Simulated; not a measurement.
**N on the 1x1 (111) surface of fcc Pt, one in a 1x1 cell, started at the site 'hollow Pt-Pt-Pt over Pt at depth 4.6 Å'**

Calculation: PBE (plane waves to 420 eV, PAW).

Set-up: 5 atoms, 6.9 Å thick at the start under the adsorbate (thin: gaps and levels are the slab's own); mesh 12x12x1; 0.1 eV smearing; dipole correction on; 2 atoms held, the rest relaxed; symmetry of the start imposed; no spin, no spin-orbit, no U, no dispersion correction. At the end it is bonded to 3 Pt. In PBE it is, or lies within 0.03 eV of, the lowest of the starts that converged.

| Quantity | Result |
|---|---|
| adsorption energy against ½ N2(g) | 1.57 eV |
| work function of the top face | 7.02 eV |
| change of the work function | 1.34 eV |
| change of the step from the bottom to the top vacuum level, against the clean slab | 1.33 eV |
| energy released by relaxation | 0.43 eV |
| height of the binding atom over the mean of the host atoms within 0.3 Å of the top one | 1.152 Å |
| nearest host atoms of the binding atom | Pt at 1.99 Å, Pt at 3.88 Å, Pt at 5.83 Å |
| largest move of a host atom | 0.11 Å |
| cost | very roughly 26 core-seconds |

A negative adsorption energy means that the adsorbate is more stable on the surface than in its reference.
